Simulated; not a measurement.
Cost and result by functional for the adsorption energy of Cl on the 1x1 (101) (indexed on the two-atom tetragonal cell) surface of TiAl (cut with top plane Al + Ti), one in a 2x1 cell, started at the site 'top Al', in the program (plane waves, PAW). Single points on the PBE structure, on one kind of machine; costs are rough ratios of the slab run's core time (references not counted) to the cheapest single point. r2SCAN's cost holds its higher cutoff (500 against 420 eV). The yardstick is r2SCAN, the highest level run here, not a measurement.

Set-up: 17 atoms, 7.1 Å thick at the start under the adsorbate (thin: gaps and levels are the slab's own); mesh 5x6x1; 0.1 eV smearing; dipole correction on; 8 atoms held, the rest relaxed; held to the start's symmetry, so lower structures may exist; no spin, no spin-orbit, no U, no dispersion correction. At the end it is bonded to Al + 2 Ti. In PBE it is, or lies within 0.03 eV of, the lowest of the starts that converged. These notes are the PBE run's. Adsorption energies are against ½ Cl2(g). A negative adsorption energy means that the adsorbate is more stable on the surface than in its reference.

| functional | relative cost | adsorption energy (eV) | less r2SCAN (eV) |
|---|---|---|---|
| RPBE | 1 | -2.79 | 0.55 |
| r2SCAN | 2 | -3.34 | 0.00 |
| PBE (the relaxed run's value) | – | -3.01 | 0.33 |

Of the other levels, PBE lies closest to r2SCAN (0.33 eV) and RPBE furthest (0.55 eV). Differences are of unrounded values. Closeness to the yardstick is no proof of accuracy.

The program is a code for electronic structure.
